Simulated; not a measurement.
Consider a 16-atom cell of (Al,Lu)N started in the wurtzite structure, site fractions Al 0.875, Lu 0.125, short-range order -0.14 in the first shell of the mixed sites (0 is random, a negative value favours unlike neighbours), space group Cm at the end. Its start:

```yaml
crystal:
  lattice:
    - [-3.19852, 0.00377, -5.10444]
    - [3.19852, 0.00377, -5.10444]
    - [3.19852, -5.54641, 0.00407]
  atoms:
    - { symbol: Al, position: [0.91458, 0.58131, 0.33820] }
    - { symbol: Al, position: [0.41951, 0.07638, 0.33820] }
    - { symbol: Al, position: [0.92213, 0.59418, 0.82795] }
    - { symbol: Al, position: [0.40766, 0.07768, 0.82998] }
    - { symbol: Lu, position: [0.83076, 0.16988, 0.16088] }
    - { symbol: Al, position: [0.33793, 0.66443, 0.17350] }
    - { symbol: Al, position: [0.82941, 0.17593, 0.66540] }
    - { symbol: Al, position: [0.34133, 0.66401, 0.66540] }
    - { symbol: N, position: [0.71940, 0.40782, 0.34873] }
    - { symbol: N, position: [0.25655, 0.87067, 0.34873] }
    - { symbol: N, position: [0.72556, 0.42165, 0.80391] }
    - { symbol: N, position: [0.21985, 0.88686, 0.83298] }
    - { symbol: N, position: [0.14105, 0.47204, 0.16901] }
    - { symbol: N, position: [0.62034, 0.95828, 0.16206] }
    - { symbol: N, position: [0.15143, 0.47498, 0.66753] }
    - { symbol: N, position: [0.64251, 0.98390, 0.66753] }
```

Values marked by level come from PBE (plane waves to 420 eV, PAW); HSE06 (plane waves to 420 eV, PAW). Geometries and values that name no level are of the first. Scalar-relativistic, without spin–orbit coupling; PBE gaps are too small against experiment. Its k-point mesh 5×5×4, Fermi–Dirac width 0.01 eV. HSE06 ran on meshes of its own (3×3×3); its edges and gaps are taken over the mesh and over extra points off it, mostly where PBE has its edges.

Predict the alloy's volume, bond lengths and gap.


- volume per atom: 11.37 Å³
- Al–N bonds: 1.927 Å on average, from 1.874 to 1.994 (28)
- Lu–N bonds: four, the shortest 2.107 Å; a fifth N lies 3.121 Å away along the wurtzite axis and is not bonded
- coordination: Al and Lu each keep four N neighbours, as in wurtzite
- PBE gap over the mesh and a search of the zone: 3.37 eV
- HSE06 gap (3×3×3 mesh): 4.67 eV
